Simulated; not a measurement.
Worked example: self-consistent single point of the (110) slab of SiRu (cut from a parent of space group no. 221; 10 atoms in the cell) in the unnamed code

Level of theory: LDA (PW92), default PAW files made with PBE (plane waves; the unnamed code).

This input was run:

Unnamed-code input:
```yaml
crystal:
  lattice:
    - [2.90153900, 0.00000000, 0.00000000]
    - [0.00000000, 4.10339600, 0.00000000]
    - [0.00000000, 0.00000000, 22.20678800]
  atoms:
    - { symbol: Si, position: [0.50000000, 0.25000000, 0.31521900] }
    - { symbol: Ru, position: [0.00000000, 0.75000000, 0.31521900] }
    - { symbol: Si, position: [0.50000000, 0.75000000, 0.40760900] }
    - { symbol: Ru, position: [0.00000000, 0.25000000, 0.40760900] }
    - { symbol: Si, position: [0.50000000, 0.25000000, 0.50000000] }
    - { symbol: Ru, position: [0.00000000, 0.75000000, 0.50000000] }
    - { symbol: Si, position: [0.50000000, 0.75000000, 0.59239100] }
    - { symbol: Ru, position: [0.00000000, 0.25000000, 0.59239100] }
    - { symbol: Si, position: [0.50000000, 0.25000000, 0.68478100] }
    - { symbol: Ru, position: [0.00000000, 0.75000000, 0.68478100] }
basis:
  ecutwfc: 420.0 eV
kpoints:
  mp_grid:
    grid: [7, 5, 1]
hamiltonian:
  xc: lda
  pseudopotentials:
    kind: paw
scf:
  occupations:
    method: fermi_dirac
    width: 0.1 eV
output:
  forces: true
  eigenvalues: true
  stress: true
```

Output (repeated stretches shortened):

```
WARN dft: RAYON_NUM_THREADS=1 ignored (pool sized by the plan → 1); use --threads N
Pseudopotentials: kind: paw
Pseudopotential: Si, paw, valence charge 4
Pseudopotential: Ru, paw, valence charge 16
Crystal: 10 atoms, lattice volume = 264.398 Å³
Basis set: ecut = 420 eV, 5159 PW (Γ)
Bands: 60, of which v1, the nominal top of the filled ones, is band 50 counted from 1 (49 counted from 0)
Symmetry: 8 space group operations
Space group: Pmmm (ITA 47), of the structure as read, at distance tolerance 6.4e-5 Å
k-points: 12 of 35
PAW frozen core: Si, regenerated for the run's functional, and the local potential with it
PAW frozen core: Ru, regenerated for the run's functional, and the local potential with it
Initial density: superposition of atomic densities (neutral atoms: chi_scale 0, normalization atom), corrected by the library's trained network
Initial wavefunctions: pseudopotential atomic-orbital guess
Eigensolver: davidson
Functional: x = slater, c = lda
SCF iter   1: F=—  HF=-31838.597315 eV  |F-HF|=—  |Δ(HF+E_count)|=         —  Δρ=7.33e-3  dr2=5.30e-1  ethr=1.77e-3  ⟨swp⟩=10.8  Hψ=4001  notcnv=0  defer=1
all-band conjugate gradients solve this SCF's bands
preconditioner: auto → LDOS
SCF iter   2: F=—  HF=-31838.588672 eV  |F-HF|=—  |Δ(HF+E_count)|=   8.64e-3  Δρ=5.96e-3  dr2=1.96e-1  ethr=5.30e-4  ⟨swp⟩=3.1  Hψ=1244  notcnv=0
SCF iter   3: F=—  HF=-31838.560336 eV  |F-HF|=—  |Δ(HF+E_count)|=   2.83e-2  Δρ=1.62e-3  dr2=1.45e-2  ethr=1.96e-4  ⟨swp⟩=2.6  Hψ=1235  notcnv=0
SCF iter   4: F=—  HF=-31838.558042 eV  |F-HF|=—  |Δ(HF+E_count)|=   2.29e-3  Δρ=2.55e-4  dr2=2.21e-4  ethr=1.45e-5  ⟨swp⟩=2.4  Hψ=1163  notcnv=0
SCF iter   5: F=—  HF=-31838.558071 eV  |F-HF|=—  |Δ(HF+E_count)|=   2.86e-5  Δρ=8.05e-5  dr2=2.41e-5  ethr=2.21e-7  ⟨swp⟩=2.8  Hψ=1423  notcnv=0
SCF iter   6: F=—  HF=-31838.558106 eV  |F-HF|=—  |Δ(HF+E_count)|=   3.56e-5  Δρ=3.09e-5  dr2=6.24e-6  ethr=2.41e-8  ⟨swp⟩=2.9  Hψ=1312  notcnv=0
SCF iter   7: F=—  HF=-31838.558106 eV  |F-HF|=—  |Δ(HF+E_count)|=   4.47e-8  Δρ=1.28e-5  dr2=9.76e-7  ethr=6.24e-9  ⟨swp⟩=2.4  Hψ=1157  notcnv=0
SCF iter   8: F=—  HF=-31838.558106 eV  |F-HF|=—  |Δ(HF+E_count)|=   4.89e-8  Δρ=4.52e-6  dr2=1.15e-7  ethr=9.76e-10  ⟨swp⟩=2.6  Hψ=1197  notcnv=0
SCF iter   9: F=-31838.558106 eV  HF=-31838.558106 eV  |F-HF|=6.48e-10  |Δ(HF+E_count)|=   3.70e-8  Δρ=1.50e-6  dr2=1.01e-8  ethr=1.00e-10  ⟨swp⟩=9.7  Hψ=3158  notcnv=0
SCF 1 converged in 9 iterations: F = -31838.558106 eV  dr2 = 1.01e-8
SCF converged after 9 iterations
Free energy (F): -31838.558106 eV
Harris-Foulkes:  -31838.558106 eV  (|F-HF|=6.48e-10)
Internal energy: -31838.422137 eV  (E = F + TS)
E sigma→0 (E₀):  -31838.490122 eV
Entropy (-TS):   -0.135969 eV (-13.597 meV/atom)
Fermi energy:    6.271954 eV
--- Per-component energies (eV) ---
  E_band       = -1626.228740
  E_kinetic    = 2808.142461
  E_local      = -91223.941199  (includes V_loc(G=0)·N_el)
  E_nonlocal   = 1876.860789
  E_hartree    = 43750.185451
  E_xc         = -1231.970965
  E_vxc        = -1443.956520  (∫ρ·V_xc dr)
  E_paw        = -19140.899343  (= ΣΔE_a)
  E_vpaw       = -1143.726958  (= ΣTr[D̂ρ^β])
  E_aug_tail   = -0.001223  (compensation charges beyond the density's cutoff)
  E_ewald      = 31319.921812
  E_core_change = 3.280078  (= ΣΔE_core)
  E_smearing   = -0.135969  (= −TS)
  E_closure    = -0.000000  (closes the sum)
  Σ components = -31838.558106   (vs F -31838.558106, Δ=0.00e0)
--- Forces (eV/Å), atoms counted from 1 ---
  atom   1  Si     0.00000000     0.00000000    -0.54837985
  atom   2  Ru     0.00000000     0.00000000     1.34895324
  atom   3  Si     0.00000000     0.00000000    -1.03791410
  atom   4  Ru     0.00000000     0.00000000     0.47107411
  atom   5  Si    -0.00000000     0.00000000     0.00000000
  atom   6  Ru     0.00000000     0.00000000     0.00000000
  atom   7  Si     0.00000000     0.00000000     1.03791410
  atom   8  Ru     0.00000000     0.00000000    -0.47107411
  atom   9  Si     0.00000000     0.00000000     0.54837985
  atom  10  Ru     0.00000000     0.00000000    -1.34895324
  max |Σ_I F_I| component: 4.44e-16 eV/Å
--- Stress (GPa, compression-positive) ---
       -5.296983       0.000000       0.000000
        0.000000      -6.828269       0.000000
        0.000000       0.000000      -2.569856
  P = ⅓ Tr σ = -4.8984 GPa (-48.984 kbar)
  The stress holds the Pulay correction. Without it, at fixed plane waves, as pw.x and ABINIT print it: P = -4.9184 GPa
--- Band table (eV; the first three rows and the last of 12) ---
  k-point 0: bands = ["-66.4684", "-66.3424", "-66.3402", "-65.9020", "-65.9020", "-36.6692", "-36.6662", "-36.5023", "-36.4956", "-36.4487", "-36.4478", "-36.4370", "-36.3263", "-36.3230", "-36.0262", "-36.0259", "-35.9369", "-35.9369", "-35.9056", [...]
  k-point 1: bands = ["-66.4675", "-66.3422", "-66.3408", "-65.9020", "-65.9020", "-36.6801", "-36.6743", "-36.5033", "-36.4987", "-36.4444", "-36.4435", "-36.4359", "-36.3261", "-36.3239", "-36.0272", "-36.0267", "-35.9370", "-35.9370", "-35.9039", [...]
  k-point 2: bands = ["-66.4661", "-66.3419", "-66.3418", "-65.9021", "-65.9021", "-36.6962", "-36.6869", "-36.5057", "-36.5042", "-36.4404", "-36.4345", "-36.4341", "-36.3258", "-36.3255", "-36.0284", "-36.0281", "-35.9373", "-35.9373", "-35.9012", [...]
  k-point 11: bands = ["-66.4434", "-66.3193", "-66.3191", "-65.8800", "-65.8800", "-36.7074", "-36.6594", "-36.6508", "-36.5986", "-36.5985", "-36.4723", "-36.4723", "-36.4116", "-36.4062", "-36.1994", "-36.1994", "-35.9981", "-35.9978", [...]
```

The run converged in 9 iterations.

The starting cell comes from a database of computed structures (which also holds hypothetical and non-ambient phases and stackings), without a prior relaxation at this level. The slab is cut from that crystal, and its faces are unrelaxed. Its lattice was rescaled by up to half a per cent. Spin polarisation is off. Forces in this geometry exceed 1 eV/Å.
